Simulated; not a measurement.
Br on the 1x1 (100) surface of rock-salt TiC (cut with top plane C + Ti), one in a 1x1 cell, energies for each (9.4 Å²). Energies are against ½ Br2(g), without zero-point or thermal terms; each row is named by its start.

Host crystal: rock-salt TiC, a metal or without a clear band gap (PBE).

Calculation: PBE (plane waves to 420 eV, PAW).

Slab: 9 atoms, 6.6 Å thick at the start under the adsorbate (thin: gaps and levels are the slab's own); k 10x10x1, smearing 0.1 eV, dipole-corrected; 4 atoms held, the rest relaxed; each run with such symmetry as its start has; no spin, no spin-orbit, no U, no dispersion correction.

A negative adsorption energy means that the adsorbate is more stable on the surface than in its reference. Starts that drift may end in the same place. Heights count from the host atoms within 0.3 Å of the top one.

```
starting site             E_ads (eV)  height (Å)  nearest host atom (Å)  bonded to  Δ work function (eV)  lateral drift (Å)
------------------------  ----------  ----------  ---------------------  ---------  --------------------  -----------------
top C                           0.59        2.19                 C 2.08   C + 4 Ti                 -0.49                0.0
top Ti                         -0.27        2.73                Ti 2.72         Ti                  1.39                0.0
hollow C-C-Ti-Ti                0.09  (withheld)                Ti 2.88       2 Ti            (withheld)                0.0
bridge C-Ti (span 2.2 Å)       -0.27        2.73                Ti 2.72         Ti                  1.39                1.1
```

Q: Fill in the missing entries.

A: 
- hollow C-C-Ti-Ti, height (Å): 2.49
- hollow C-C-Ti-Ti, Δ work function (eV): 1.18
